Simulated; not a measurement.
Step 3 of the relaxation of Sb on the Pb site in orthorhombic CsPbBr3, charge 0: positions (Å) and forces (eV/Å). Computed with PBE, PAW (plane waves to 420 eV). 1×2×1 shifted k-points, spin-polarised from a moment of 1 μB. The relaxation began from the geometry relaxed at the charge before, with small random moves.

```
80
Lattice="17.0620 0.0000 0.0000 0.0000 11.8935 0.0000 0.0000 0.0000 16.5253" Properties=species:S:1:pos:R:3:forces:R:3 pbc="T T T"
Cs     0.4535     2.9065     8.1096    0.0161   -0.0059    0.0139
Cs     3.8074     8.9212     3.9999   -0.0005   -0.0009    0.0168
Cs     4.7573     2.9237     4.3134    0.0165   -0.0007    0.0072
Cs     8.0030     8.9416     0.1462    0.0083   -0.0035   -0.0080
Sb     0.0044     0.0662     4.1404   -0.0091   -0.0499   -0.0293
Pb     0.0021     6.0199     4.1550    0.0009    0.0457    0.0113
Pb     4.2684     0.0334     0.0205    0.0783    0.0035   -0.0378
Pb     4.2566     5.9523     0.0029    0.0226   -0.0047   -0.0073
Br     0.1002     8.9589     4.6468   -0.0115    0.0375   -0.0227
Br     1.7050     6.3604     1.6765    0.0032   -0.0038   -0.0125
Br     1.7687    11.5568     1.8505   -0.0861    0.0087    0.0924
Br     2.5376     0.2944     5.7996    0.1497    0.0501    0.0930
Br     2.5157     5.5240     5.7742   -0.0029   -0.0126   -0.0013
Br     4.1595     2.9897     0.6103   -0.0028   -0.0025   -0.0009
Br     4.3877     8.8894     7.6648    0.0002    0.0098    0.0027
Br     6.0047     6.3666     2.4685   -0.0085    0.0103   -0.0112
Br     5.9993    11.4668     2.4693    0.0026   -0.0002   -0.0126
Br     6.8034     0.4490     6.5817   -0.0107    0.0010    0.0165
Br     6.7973     5.5002     6.6035   -0.0047   -0.0071   -0.0008
Br     8.4338     2.9782     3.5707   -0.0031   -0.0081   -0.0043
Cs     0.5016     2.9548    16.3889   -0.0145    0.0200   -0.0253
Cs     3.7890     8.9386    12.2787    0.0083    0.0140   -0.0144
Cs     4.7438     2.9655    12.4663    0.0085   -0.0060   -0.0103
Cs     8.0539     8.9135     8.3752   -0.0145    0.0128    0.0078
Pb     0.0009     0.0031    12.3949   -0.0063   -0.0067   -0.0014
Pb    -0.0004     5.9493    12.3947   -0.0083    0.0043    0.0055
Pb     4.2552    -0.0264     8.2269    0.0217    0.0106   -0.0159
Pb     4.2628     5.9395     8.2607    0.0158    0.0011    0.0115
Br     0.1108     8.9227    12.9818    0.0063    0.0001    0.0074
Br     1.7354     6.3775     9.9236   -0.0041    0.0123   -0.0007
Br     1.7322    11.4417     9.9360   -0.0042    0.0030   -0.0001
Br     2.5128     0.4584    14.0892   -0.0098    0.0008    0.0107
Br     2.5317     5.5012    14.0533   -0.0009   -0.0080    0.0071
Br     4.1129     2.9658     8.7766   -0.0054   -0.0085    0.0021
Br     4.3012     8.9396    16.0077   -0.0057    0.0017    0.0032
Br     6.0090     6.3938    10.7263   -0.0070   -0.0025   -0.0055
Br     6.0512    11.4651    10.6469    0.0691   -0.0172    0.1003
Br     6.7787     0.4245    14.8524   -0.0693    0.0105    0.0649
Br     6.7675     5.5248    14.8566   -0.0131   -0.0039    0.0107
Br     8.4129     2.9795    11.8049    0.0035    0.0209    0.0104
Cs     9.0474     2.9627     8.1239   -0.0048   -0.0015    0.0057
Cs    12.3131     8.9736     3.9390   -0.0138   -0.0013    0.0027
Cs    13.2619     2.9643     4.2549   -0.0241    0.0073   -0.0071
Cs    16.6117     8.9886     0.1635   -0.0163    0.0059   -0.0035
Pb     8.5307     0.0000     4.1313    0.0077    0.0030    0.0061
Pb     8.5344     5.9469     4.1308   -0.0012    0.0022    0.0013
Pb    12.8149     0.0256     0.0463   -0.0125   -0.0143    0.0312
Pb    12.7993     5.9585     0.0072   -0.0113    0.0009   -0.0199
Br     8.6339     8.9181     4.6923    0.0025    0.0067   -0.0001
Br    10.2594     6.4010     1.6537    0.0072    0.0052    0.0028
Br    10.2564    11.4519     1.6784    0.0096   -0.0020   -0.0141
Br    11.0611     0.4325     5.7981   -0.0074    0.0002    0.0072
Br    11.0638     5.5246     5.7925    0.0052   -0.0119    0.0077
Br    12.6700     3.0010     0.5924    0.0025    0.0144    0.0029
Br    12.9107     8.9074     7.6453   -0.0017    0.0067    0.0049
Br    14.5513     6.3549     2.5024   -0.0033   -0.0006   -0.0048
Br    14.5400    11.5802     2.4779   -0.1635   -0.0259   -0.1235
Br    15.2768     0.3371     6.4228    0.1210    0.0298   -0.1053
Br    15.3454     5.5170     6.5935    0.0018   -0.0105    0.0100
Br    16.9677     2.7840     3.6029    0.0086   -0.0588    0.0398
Cs     9.0034     2.9812    16.4054    0.0147   -0.0080   -0.0033
Cs    12.3196     8.9351    12.3263   -0.0067    0.0042    0.0084
Cs    13.2672     2.9597    12.5131   -0.0056   -0.0096    0.0140
Cs    16.5673     8.9310     8.3904    0.0134   -0.0160    0.0065
Pb     8.5363     0.0043    12.4044   -0.0092   -0.0074   -0.0210
Pb     8.5289     5.9517    12.3956    0.0023    0.0034    0.0020
Pb    12.7852    -0.0287     8.2518   -0.0941   -0.0060    0.0438
Pb    12.7981     5.9491     8.2618   -0.0176    0.0049    0.0131
Br     8.6508     8.9224    12.9919   -0.0033   -0.0203   -0.0060
Br    10.2858     6.3843     9.9368    0.0160    0.0001   -0.0126
Br    10.2762    11.4676     9.9351    0.0686   -0.0072   -0.0562
Br    11.0180     0.4283    14.1364   -0.0569    0.0183   -0.0806
Br    11.0576     5.5165    14.0706    0.0074   -0.0031    0.0041
Br    12.7478     2.9607     8.7882    0.0044   -0.0070   -0.0017
Br    12.9517     8.9373    16.0136    0.0064   -0.0206    0.0021
Br    14.5289     6.3940    10.7393    0.0016    0.0078   -0.0079
Br    14.5512    11.4405    10.7014    0.0105    0.0002   -0.0096
Br    15.3225     0.4566    14.8522    0.0116   -0.0012   -0.0004
Br    15.3302     5.5209    14.8754    0.0034   -0.0135   -0.0021
Br    16.9446     2.9764    11.8139   -0.0019   -0.0004   -0.0100
```

The cell's energy here lies 0.13 eV above the relaxed end, reached after 9 steps.
